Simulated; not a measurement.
The starting structures come from a database of crystals and need not be the phases stable at ambient conditions.

Evanescent states of HfSe₂ (P-3m1, CdI2 type, 3 atoms a cell, 24.3 Å³ an atom, 2 GPa at this level) along the normal of (111)

Calculation: r2SCAN (plane waves, PAW).

The gap is the functional's own. No spin-orbit coupling. Mid-gap values are those at the computed energy nearest the middle.

Energies count from the valence-band top; κ is the least over a 6×6 mesh across the current.

| E (eV) | κ (1/Å) | where |
|---|---|---|
| 0.03 | 0.044 | Γ |
| 0.07 | 0.060 | Γ |
| 0.12 | 0.072 | Γ |
| 0.17 | 0.082 | Γ |
| 0.23 | 0.090 | Γ |
| 0.28 | 0.097 | Γ |
| 0.33 | 0.103 | Γ |
| 0.38 | 0.100 | Γ |
| 0.42 | 0.089 | Γ |
| 0.47 | 0.075 | Γ |
| 0.53 | 0.056 | Γ |
| 0.575 | 0.020 | Γ |

Problem. How thick must the barrier be to attenuate the transmission by 10^6 when the electrodes' Fermi level lies at 0.575 eV, just below the conduction-band edge, and what attenuation does that film give at 0.33 eV?

Solution. d = 6 ln 10 / (2 × 0.020) = 345.4 Å. At 0.33 eV it gives 6 × 0.103/0.020 = 30.9 decades.
